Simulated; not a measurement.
## A computed series for KTaO3: response to strain

Start from KTaO3 in the cubic perovskite structure (space group Pm-3m, No. 221; a = 3.952 Å). Axes: x, y, z lie along the cube axes.

Strains are applied to the cell and any free atomic positions relax; under biaxial strain the out-of-plane vector relaxes too.

Method: DFT with LDA, PAW potentials and a 420 eV plane-wave cutoff, without spin-orbit coupling.

```tsv
biaxial strain, plane normal [111], relaxed out of plane (%)	out-of-plane strain (%)
-2.5	2.24
-2	1.77
-1.5	1.32
-1	?
-0.5	0.43
0	0.00
```

**Question.** Fit ε⊥ = −νε + γε² (strains in %) to the rows shown and predict the withheld row.

**Answer.** Least squares on the printed values gives ν = 0.85 (the biaxial Poisson response) and γ = 0.017 (largest residual 0.00 %); this predicts 0.87 %, and the run gives 0.87 %, in agreement.

Whether these cells are dynamically stable was not tested.
